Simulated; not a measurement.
The parent structure is BN in the zinc blende structure (space group F-43m, No. 216).

```
CELL_PARAMETERS angstrom
      0.00000     1.80486     1.80486
      1.80486     0.00000     1.80486
      1.80486     1.80486     0.00000
ATOMIC_POSITIONS crystal
  B  0.00000 0.00000 0.00000
  N  0.25000 0.25000 0.25000
```

Cartesian axes are those of the cell as printed.

All numbers come from Kohn–Sham DFT with the r2SCAN functional, run with PAW and 500 eV plane waves, no spin-orbit coupling.

Base values:

- Valley order: X along ⟨100⟩ 5.00 eV
- Valence-band top at Γ: 0.00, 0.00, 0.00 eV
- Smallest direct gap: 9.59 eV

Perturbation: tensor shear ε_xy = +0.29 % (engineering shear γ = 0.0058), atoms relaxed at fixed cell.

Task: Predict the new valley order.

Result: The valley order (the lowest conduction-band minima on the path, energy above the VBM, named in the base's zone) becomes X along [001] 4.99 eV; X along [010] and, by symmetry, [100] 4.99 eV, so the three stay level to within 0.01 eV (base: X along ⟨100⟩ 5.00 eV).

Task: Estimate the effect on the valence-band top at Γ.

Result: The valence-band top at Γ (three highest levels, from the VBM) changes from 0.00, 0.00, 0.00 eV to 0.00, -0.01, -0.02 eV.

Task: How does this affect the stress?

Result: The stress (xx, yy, zz, yz, xz, xy; compression positive) comes out as (0.03, 0.03, 0.01, 0.00, 0.00, -2.71) GPa.

Task: What does the calculation give for the smallest direct gap after the change?

Result: The smallest direct gap drops by 0.09 eV (9.59 eV → 9.50 eV).

The cells carry an imposed strain or load. Stability against distortions was not tested.
